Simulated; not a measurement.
A periodic model of amorphous W20Si10N20: The frame is taken from the quench, at a set temperature of 300 K (mean kinetic temperature of the stretch 345 K), run with the CHGNet potential and a short-range wall. N atoms were pushed apart under 1.9 Å during the dynamics, to hinder bonds among them. The volume is set by the preparation, not predicted. It is a model cell: composition and starting density were chosen by hand, and all elements were melted together. Formal charges leave 100 electrons over. Levels lie close to the Fermi energy in this frame, and no moments were tried. The stretch lasted under a few ps.

```
CELL_PARAMETERS angstrom
      8.33993     0.00000     0.00000
      0.00000     8.33993     0.00000
      0.00000     0.00000     8.33993
ATOMIC_POSITIONS crystal
  W  0.51810 0.60568 0.94138
  W  0.73006 0.29379 0.51972
  W  0.81786 0.73018 0.97145
  W  0.61880 0.86485 0.20722
  W  0.03959 0.20098 0.45466
  W  0.39187 0.85325 0.75303
  W  0.32141 0.00327 0.17272
  W  0.61019 0.31461 0.82739
  W  0.97916 0.99924 0.10913
  W  0.87677 0.94798 0.64066
  W  0.15084 0.73974 0.92478
  W  0.37840 0.16936 0.58723
  W  0.65925 0.54771 0.26525
  W  0.38266 0.33689 0.11994
  W  0.26077 0.41578 0.81293
  W  0.91907 0.41119 0.80846
  W  0.10839 0.09962 0.82963
  W  0.33503 0.66446 0.19834
  W  0.01010 0.53584 0.48783
  W  0.80100 0.28047 0.16374
  Si 0.61485 0.85296 0.51455
  Si 0.38871 0.12912 0.89508
  Si 0.69935 0.02891 0.98289
  Si 0.16994 0.84169 0.48739
  Si 0.78440 0.05208 0.36753
  Si 0.53515 0.15634 0.31564
  Si 0.36853 0.51677 0.52790
  Si 0.98353 0.53425 0.12540
  Si 0.61352 0.04166 0.71824
  Si 0.87464 0.76851 0.28419
  N  0.38996 0.61279 0.71286
  N  0.96287 0.77530 0.47983
  N  0.92791 0.18477 0.65966
  N  0.76806 0.51982 0.46753
  N  0.41562 0.81778 0.01246
  N  0.07543 0.57361 0.74238
  N  0.21018 0.36085 0.54362
  N  0.44545 0.49980 0.34254
  N  0.17501 0.87700 0.69267
  N  0.24771 0.65944 0.43554
  N  0.15241 0.84106 0.17561
  N  0.61032 0.40155 0.06624
  N  0.71420 0.55289 0.82160
  N  0.93533 0.22096 0.97239
  N  0.19493 0.49652 0.04761
  N  0.00852 0.37091 0.28895
  N  0.21938 0.02798 0.42352
  N  0.19970 0.16164 0.05617
  N  0.50499 0.36396 0.61209
  N  0.96874 0.89753 0.87867
```

These are PBE, scalar-relativistic without spin-orbit coupling (plane waves to 420 eV, PAW) values and carry that method's errors. Sampling: one k-point at (1/4, 1/4, 1/4); Fermi-Dirac width 0.1 eV; no spin polarisation. One k-point is coarse where levels lie close to the Fermi energy, as here: forces can move by some tenths of an eV/Å on a denser mesh.

Q: What static pressure (without the ions' kinetic part) does the frame have on this sampling and cutoff?

A: 13.55 GPa

Q: Which atoms bear the largest forces, and how large is the r.m.s. force component?

A: N38 (3.52 eV/Å along [0.18, -0.52, -0.83]), W5 (3.28 eV/Å along [0.49, -0.44, -0.75]), W6 (2.85 eV/Å along [0.89, 0.41, 0.20]), W18 (2.57 eV/Å along [-0.54, 0.38, 0.75]), W2 (2.50 eV/Å along [-0.15, -0.03, 0.99]), N49 (2.36 eV/Å along [0.72, 0.62, -0.31]), Si25 (2.35 eV/Å along [0.78, -0.46, -0.42]), W14 (2.29 eV/Å along [-0.41, 0.91, -0.08]). The r.m.s. component is 0.98 eV/Å.
